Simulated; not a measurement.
Step 1 of the relaxation of Ru vacancy + Ta on the Ru site in hcp Ru, charge 0: positions (Å) and forces (eV/Å). Calculation: PBE, PAW (plane waves to 420 eV). 4×4×4 shifted k-points, no spin polarisation. The relaxation began from host sites. No random moves were made, so the site's symmetry is held.

```
47
Lattice="8.1642 0.0000 0.0000 0.0000 9.4272 0.0000 0.0000 0.0000 8.5861" Properties=species:S:1:pos:R:3:forces:R:3 pbc="T T T"
Ta     0.0000     3.1429     3.2198    0.0000   -0.6107   -0.6763
Ru     1.3607     0.7861     3.2198   -0.1468   -0.1453    0.0302
Ru     1.3607     3.9275     1.0733    0.1455    0.0423   -0.5029
Ru     0.0000     1.5707     5.3663    0.0000   -0.3202    0.7280
Ru     0.0000     3.1429     7.5128    0.0000   -0.4586   -0.1427
Ru     1.3607     0.7861     7.5128   -0.3691    0.2616    0.0922
Ru     1.3607     3.9275     5.3663    0.0290    0.1097    0.4126
Ru     0.0000     6.2843     1.0733    0.0000   -0.1607   -0.0296
Ru     0.0000     7.8565     3.2198    0.0000    0.2486    0.0255
Ru     1.3607     5.4997     3.2198    0.0216    0.4943    0.0346
Ru     1.3607     8.6411     1.0733   -0.0716    0.0575   -0.0446
Ru     0.0000     6.2843     5.3663    0.0000   -0.1231    0.0295
Ru     0.0000     7.8565     7.5128    0.0000    0.2684   -0.0035
Ru     1.3607     5.4997     7.5128   -0.1177    0.1515   -0.0383
Ru     1.3607     8.6411     5.3663    0.0569    0.1106    0.0460
Ru     2.7214     1.5707     1.0733    0.2189    0.0111   -0.0591
Ru     2.7214     3.1429     3.2198    0.5000   -0.1991    0.0311
Ru     4.0821     0.7861     3.2198    0.0000   -0.1365    0.0199
Ru     4.0821     3.9275     1.0733    0.0000    0.0005   -0.0038
Ru     2.7214     1.5707     5.3663   -0.1427   -0.0171   -0.1155
Ru     2.7214     3.1429     7.5128   -0.1279   -0.2243    0.1258
Ru     4.0821     0.7861     7.5128    0.0000   -0.0420   -0.0112
Ru     4.0821     3.9275     5.3663    0.0000   -0.0766    0.0396
Ru     2.7214     6.2843     1.0733   -0.3290    0.0744    0.0007
Ru     2.7214     7.8565     3.2198    0.0208   -0.0743   -0.0627
Ru     4.0821     5.4997     3.2198    0.0000    0.0968    0.1069
Ru     4.0821     8.6411     1.0733    0.0000    0.0379   -0.0345
Ru     2.7214     6.2843     5.3663    0.0207    0.0096    0.0419
Ru     2.7214     7.8565     7.5128    0.0757   -0.0730    0.0162
Ru     4.0821     5.4997     7.5128    0.0000    0.0245   -0.0862
Ru     4.0821     8.6411     5.3663    0.0000    0.0730    0.0227
Ru     5.4428     1.5707     1.0733   -0.2189    0.0111   -0.0591
Ru     5.4428     3.1429     3.2198   -0.5000   -0.1991    0.0311
Ru     6.8035     0.7861     3.2198    0.1468   -0.1453    0.0302
Ru     6.8035     3.9275     1.0733   -0.1455    0.0423   -0.5029
Ru     5.4428     1.5707     5.3663    0.1427   -0.0171   -0.1155
Ru     5.4428     3.1429     7.5128    0.1279   -0.2243    0.1258
Ru     6.8035     0.7861     7.5128    0.3691    0.2616    0.0922
Ru     6.8035     3.9275     5.3663   -0.0290    0.1097    0.4126
Ru     5.4428     6.2843     1.0733    0.3290    0.0744    0.0007
Ru     5.4428     7.8565     3.2198   -0.0208   -0.0743   -0.0627
Ru     6.8035     5.4997     3.2198   -0.0216    0.4943    0.0346
Ru     6.8035     8.6411     1.0733    0.0716    0.0575   -0.0446
Ru     5.4428     6.2843     5.3663   -0.0207    0.0096    0.0419
Ru     5.4428     7.8565     7.5128   -0.0757   -0.0730    0.0162
Ru     6.8035     5.4997     7.5128    0.1177    0.1515   -0.0383
Ru     6.8035     8.6411     5.3663   -0.0569    0.1106    0.0460
```

The cell's energy here lies 0.18 eV above the relaxed end, reached after 8 steps.
